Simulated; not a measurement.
Crystal: Li2S (Fm-3m, anti-fluorite, the ambient phase, 3 atoms a cell, 15.2 Å³ an atom); both levels run on this one cell.

Complex bands along the normal of (111) by the program (plane waves, PAW, no spin-orbit coupling). r2SCAN gives a gap of 3.87 eV and a slowest mid-gap decay of 0.303 1/Å.

Task: What does PBE give on the same cell, and what does that do to the current through 2 nm?

Result: Gap 3.38 eV, κ = 0.281 1/Å. The mid-gap transmission through 2 nm changes by exp(2 × 20 × (0.303 − 0.281)) = a factor of 2.4 against r2SCAN.

The program is a code for electronic structure.
